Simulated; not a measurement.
# Na2Te, pressure series

Start from Na2Te in the anti-fluorite structure (space group Fm-3m, No. 225; a = 7.246 Å).

Cell and atoms are relaxed at each pressure.

Level of theory: plane-wave PAW DFT at the PBEsol level (unnamed code 420 eV), no SOC.

Notes on the quantities. hole mass: degenerate bands, along [100].

```json
[
 {"case": "base", "shortest interatomic distance": "3.138 Å", "electron mass": "0.21 mₑ (at Γ)", "hole mass": "0.28, 1.6, 1.6 mₑ (at Γ)"},
 {"case": "pressure −2 GPa", "shortest interatomic distance": "3.278 Å", "electron mass": "0.21 mₑ (at Γ)", "hole mass": "0.28, 1.7, 1.7 mₑ (at Γ)"},
 {"case": "pressure −1 GPa", "shortest interatomic distance": "3.197 Å", "electron mass": "0.21 mₑ (at Γ)", "hole mass": "0.28, 1.6, 1.6 mₑ (at Γ)"},
 {"case": "pressure 0.3 GPa", "shortest interatomic distance": "?", "electron mass": "0.21 mₑ (at Γ)", "hole mass": "0.28, 1.5, 1.5 mₑ (at Γ)"},
 {"case": "pressure 0.7 GPa", "shortest interatomic distance": "3.104 Å", "electron mass": "0.21 mₑ (at Γ)", "hole mass": "0.28, 1.5, 1.5 mₑ (at Γ)"},
 {"case": "pressure 1.5 GPa", "shortest interatomic distance": "3.071 Å", "electron mass": "0.21 mₑ (at Γ)", "hole mass": "0.28, 1.5, 1.5 mₑ (at Γ)"},
 {"case": "pressure 3 GPa", "shortest interatomic distance": "3.019 Å", "electron mass": "0.21 mₑ (at Γ)", "hole mass": "0.28, 1.5, 1.5 mₑ (at Γ)"},
 {"case": "pressure 5 GPa", "shortest interatomic distance": "2.964 Å", "electron mass": "0.21 mₑ (at Γ)", "hole mass": "0.28, 1.4, 1.4 mₑ (at Γ)"},
 {"case": "pressure 7.5 GPa", "shortest interatomic distance": "2.909 Å", "electron mass": "0.21 mₑ (at Γ)", "hole mass": "0.28, 1.4, 1.4 mₑ (at Γ)"},
 {"case": "pressure 10 GPa", "shortest interatomic distance": "2.864 Å", "electron mass": "0.55 mₑ along k, 0.34 mₑ across (at X)", "hole mass": "0.28, 1.3, 1.3 mₑ (at Γ)"}
]
```

### Question
Some entries are withheld; estimate them.

### Answer

- pressure 0.3 GPa, shortest interatomic distance: 3.123 Å

Spin-orbit coupling, missing from the scalar runs, can matter with Te. The levels and masses belong to the bands next to the band gap. Load acts through the strain it causes; cell and atoms are relaxed under it. Effective masses come from finite differences of ±0.01 Å⁻¹. Along k means along the line from Γ to the band edge. No phonon test of stability was made. No other phases were tried under pressure.
